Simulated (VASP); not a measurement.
## ZrO2: band gap against strain

ZrO2 (fluorite, Fm-3m, 10.843 Å³/atom and stress up to 0.24 GPa in the relaxed cell, cube axes along x, y and z) under a strain ε along a cube axis (axis z), the other axes held. PBEsol in VASP (plane waves, PAW), 600 eV, 10×10×10 Γ-centred mesh, Gaussian smearing 0.05 eV; ions are relaxed, or left where forces stay under 0.02 eV/Å, within the symmetry of each cell. Gaps are the smallest on the run's k-mesh, which can miss an edge that lies off it, without spin-orbit coupling; in all rows the valence edge lies at about 1.2 Å⁻¹ from Γ and the conduction edge at Γ.

Here s stands for strain and Eg for gap.

| strain (%) | gap (eV) |
|---|---|
| 0.00 | 3.32 |
| 0.50 | 3.26 |
| 1.00 | 3.20 |
| 1.50 | 3.15 |
| 2.50 | ? |

### Question
Using a straight line, estimate the missing Eg at s = 2.50 from the other rows, showing the fit.

### Answer
Means: s 0.75000, Eg 3.233. About the means, the sum of products is -0.14250 and the sum of squares of s is 1.2500; the slope is their ratio. Least squares gives Eg = 3.318 - 0.1140·s. Residuals (row less fit): 0.002, -0.001, -0.004, 0.003; standard error 0.004 (degrees of freedom: 2). Over these rows the gap moves by -11.4 ± 0.3 eV per unit strain. At the withheld row, Eg = 3.318 - 0.1140 × 2.5 = 3.033 eV. The calculation gives 3.03 eV, which the fit meets to the printed digits. The row lies outside the fitted rows, so this is an extrapolation. The scatter of the fitted rows lies at the last printed digit.

The primitive cell can neither tilt nor turn polar against its symmetry, as such crystals can under strain. ZrO2 is here the high-temperature cubic form, which is unstable at 0 K; the monoclinic form is the stable one. Rows are the converged runs of the series near zero and its far end, less any whose ions stayed unrelaxed beside relaxed ones; series whose fitted rows scatter by over a few per cent of the range, as at a crossing or softening among them, aren't shown in this form. Most that stay on the fit to the last digits aren't either.
